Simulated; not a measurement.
**Band gap of SiC2N4 (model structure, Fd-3m, No. 227, 14 atoms in the cell) at several levels of theory**

No measured value is used here.

```json
[
 {"level (code)": "LDA", "value (eV)": "0.01 (direct)"},
 {"level (code)": "PBEsol", "value (eV)": "0.01 (direct)"},
 {"level (code)": "r²SCAN", "value (eV)": "[?]"},
 {"level (code)": "HSE06", "value (eV)": "0.76 (direct)"}
]
```

Some entries are withheld; supply them.


- r²SCAN, value (eV): 0.12 (direct)

Computed values are for a static lattice.  Values are at the PBEsol cell. The LDA and PBEsol gaps can't be told from zero: PBEsol's smallest gap is 0.05 eV on the 8 × 8 × 8 mesh but 0.01 eV at a k-point between mesh points, near which the bands may cross. Cutoffs and k meshes differ between the levels. The program's density-functional and Hartree–Fock values are scalar-relativistic unless marked +SOC, with PAW data made under PBE.

A model structure was made by putting elements into a prototype or built by hand; it is no filed structure, need not be a known phase, and can be a saddle point held by its symmetry.
